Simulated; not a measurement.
# AgInTe2: energy against strain

AgInTe2 (chalcopyrite, I-42d, 35.056 Å³/atom and stress up to 0.01 GPa in the relaxed cell, c along z) under a strain ε along c (axis z), the other axes held. PBE in a plane-wave DFT program (PAW, default set), 420 eV, 7×7×7 Γ-centred mesh, Fermi-Dirac smearing 0.05 eV; ions are relaxed, or left where forces stay under 0.02 eV/Å, within the symmetry of each cell. Against the start cell, which lies near the measured one, the relaxed cell differs by 6.2 % in volume and 2.9 % in c; the values below rest on it.

Here s stands for strain and y for E less E0.

| strain (%) | E less E0 (meV/atom) |
|---|---|
| -1.50 | 1.20 |
| -0.75 | 0.30 |
| 0.00 | 0.00 |
| 0.75 | 0.28 |
| 1.50 | 1.14 |
| 3.00 | ? |

The 5 complete rows are fitted with a parabola, y against s. Least squares gives y = -0.002 - 0.0187·s + 0.5206·s². Residuals (row less fit): 0.003, -0.005, 0.002, 0.003, -0.001; standard error 0.005 (degrees of freedom: 2). Twice the quadratic coefficient over the volume, 2 × 0.5206 meV × 10⁴ × 0.1602 / 35.056 Å³, is the elastic constant C33 = 47.6 ± 0.2 GPa (± standard error of the fit, which holds the terms cut off).

### Question
Estimate the missing y (s = 3.00); what did the run itself give?

### Answer
y = -0.002 - 0.0187 × 3.00 + 0.5206 × 3.00² = 4.627 meV/atom. The calculation gives 4.51 meV/atom, 0.117 meV/atom below the prediction (2.6 % of the range of y in the table). The row lies outside the fitted rows, so this is an extrapolation. The scatter of the fitted rows lies at the last printed digit.

A polynomial of degree 3 through the 8 other runs of the series gives 4.51 there, so most of the miss is curvature that the fit leaves out. This level leaves no gap over 0.05 eV at strain 0.75, 1.50, 3.00 %. The start is a measured cell from the literature; how it stands against other phases or cation orders wasn't checked. Spin-orbit coupling is left out, which can shift these values for the heavy elements here. Rows are the converged runs of the series near zero and its far end; series whose fitted rows scatter by over a few per cent of the range, as at a crossing or softening among them, aren't shown in this form, nor equations of state whose B0' disagrees with the runs' pressures. Most that stay on the fit to the last digits aren't either.
